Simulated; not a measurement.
# CH3 on the (100) surface of germanium (p(2x2) alternately buckled dimers; a constructed slab, bottom: dihydride, held), one in a cell of 66 Å², started at the site 'bridge Ge-Ge (span 4.1 Å)'

Calculation: PBE (plane waves to 420 eV, PAW).

Model: 44-atom slab, 11.3 Å thick at the start with caps and adatoms under the adsorbate (thin: gaps and levels are the slab's own), 3x3x1 mesh, Fermi-Dirac 0.01 eV, dipole correction, 24 atoms held, the rest relaxed; no symmetry held; spin-polarised, ending with about 0.3 μB a cell, a value that depends on the mesh; orders that need a larger cell were not tried, no spin-orbit, no U, no dispersion correction. The slab shows no gap over 0.04 eV on its mesh. At the end it is bonded to Ge. In PBE it is, or lies within 0.03 eV of, the lowest of the starts that converged.

The adsorption energy against CH4(g) − ½ H2(g) comes out as 0.27 eV. The work function of the top face comes out as 4.71 eV and the change of the work function is 0.17 eV. The change of the step from the bottom to the top vacuum level, against the clean slab is 0.13 eV, the energy released by relaxation is 3.60 eV and the height of the binding atom over the mean of the host atoms within 0.3 Å of the top one is 1.505 Å. The nearest host atoms of the binding atom comes out as Ge at 2.00 Å, Ge at 3.70 Å, Ge at 3.70 Å. The largest move of a host atom is 0.56 Å and the caution comes out as the clean host was not checked against rearrangement in a larger or rattled cell. The note is in the relaxation the adsorbate left its starting site by 2.2 Å and the cost is roughly 4 core-hours.

A negative adsorption energy means that the adsorbate is more stable on the surface than in its reference.
